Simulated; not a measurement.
Input:

```
CELL_PARAMETERS angstrom
      4.84516     0.00000     0.00000
      0.00000     4.84516     0.00000
      0.00000     0.00000     4.84516
ATOMIC_POSITIONS crystal
  Cs 0.00000 0.00000 0.00000
  Sr 0.50000 0.50000 0.50000
  F  0.00000 0.50000 0.50000
  F  0.50000 0.00000 0.50000
  F  0.50000 0.50000 0.00000
```

No spin polarisation.

Level of theory: r2SCAN (PAW, no SOC), earlier PAW set. Settings: 7×7×7 k-points, 0.05 eV Fermi–Dirac smearing.

What is the computed smallest direct gap?

6.96 eV.

What electron mass does the calculation give?

0.47 mₑ (at Γ).

Load acts through the strain it causes; cell and atoms are relaxed under it. Effective masses come from finite differences of ±0.01 Å⁻¹. Whether these cells are dynamically stable was not tested. The cell was made from CsSrF$_{3}$ in the cubic perovskite structure (space group Pm-3m, No. 221; a cell from a computed database, its experimental status unchecked) by this change: pressure −2 GPa. Many cubic perovskites are stable only at high temperature; tilts and polar distortions were not tested.
